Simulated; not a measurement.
# InSb: pressure series

Consider InSb (space group Cmcm, No. 63; a cell from a computed database, its experimental status unchecked).

```xyz
12
Lattice="3.0046 -3.1227 0.0000 3.0046 3.1227 0.0000 0.0000 0.0000 17.3088" Properties=species:S:1:pos:R:3 pbc="T T T"
In     3.0046     2.7377     4.3272
In     3.0046    -2.7377    12.9816
In     3.0046     0.6681     7.1499
In     3.0046    -0.6681    10.1589
In     3.0046    -0.6681    15.8043
In     3.0046     0.6681     1.5045
Sb     3.0046    -0.3696     4.3272
Sb     3.0046     0.3696    12.9816
Sb     3.0046    -2.4566     7.3348
Sb     3.0046     2.4566     9.9740
Sb     3.0046     2.4566    15.9891
Sb     3.0046    -2.4566     1.3196
```

Cell and atoms are relaxed at each pressure.

All numbers come from PBEsol (plane waves to 420 eV, PAW, without spin-orbit coupling).

Notes on the quantities. enthalpy: H = E + PV relative to the base's energy.

| case | shortest interatomic distance | enthalpy |
|---|---|---|
| base | 5.587 bohr | – |
| pressure −1 GPa | 5.464 bohr | -0.17 eV/atom |
| pressure 0.3 GPa | 5.591 bohr | +0.05 eV/atom |
| pressure 0.7 GPa | 5.596 bohr | +0.12 eV/atom |
| pressure 1.5 GPa | 5.611 bohr | +0.25 eV/atom |
| pressure 3 GPa | 5.586 bohr | +0.49 eV/atom |
| pressure 5 GPa | 5.533 bohr | +0.81 eV/atom |
| pressure 7.5 GPa | 5.476 bohr | +1.19 eV/atom |
| pressure 10 GPa | 5.426 bohr | +1.56 eV/atom |

Load acts through the strain it causes; cell and atoms are relaxed under it. At −1 GPa the crystal relaxed into a clearly different atomic arrangement with the same space group: c jumps from 17.31 to 18.20 Å while b shrinks. That row's shorter distance is therefore not the base structure's smooth response to stretching. Whether these cells are dynamically stable was not tested. No other phases were tried under pressure. The final runs are not spin-polarised. This is not the structure that InSb has at room temperature and ambient pressure.

The program is a code for electronic structure.
